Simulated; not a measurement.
# Li under a change: x(K) = 0.25, 4 atoms, P2/m

The parent structure is Li in the bcc (W type) structure (space group Im-3m, No. 229; a = 3.4775 Å).

The other end (x = 1) is K in the bcc (W type) structure (space group Im-3m, No. 229): 76.40 Å³/atom, gap zero.

Perturbation: a fraction x = 0.25 of the Li sites is given to K, ordered in a cell of 4 atoms (starting symmetry P2/m) and fully relaxed.

Level of theory: DFT with r2SCAN, PAW potentials and a 500 eV plane-wave cutoff, scalar-relativistic without spin-orbit coupling. Γ-centred 12×12×6 mesh, Fermi–Dirac width 0.05 eV, for the changed cell.

The volume per atom goes up by 11.67 Å³, from 21.03 Å³ to 32.70 Å³ and the density goes up by 0.21 g/cm³ (0.55 g/cm³ → 0.76 g/cm³). The space group changes from Im-3m (No. 229) to Pmmm (No. 47) and the shortest interatomic distance shrinks by 0.0424 Å, from 3.012 Å to 2.969 Å. The band gap is still zero and the mixing energy is +0.10 eV/atom (to 0.01 eV only: unlike meshes or grids). The deviation of the volume from the linear (Vegard-type) interpolation is -6.2 %.

Final structure:

```
CELL_PARAMETERS angstrom
      3.84168     0.00000     0.00000
      0.00000     3.93069     0.00000
      0.00000     0.00000     8.66112
ATOMIC_POSITIONS crystal
  Li 0.00000 0.00000 0.67141
  Li 0.00000 0.00000 0.32859
  K  0.50000 0.50000 0.00000
  Li 0.50000 0.50000 0.50000
```

Each cell is one ordered arrangement of few atoms, which overstates ordering effects compared with a random alloy. Stability against distortions was not tested. Under x(K) = 0.25, 4 atoms, P2/m the cell changed shape so far that it is another structure.
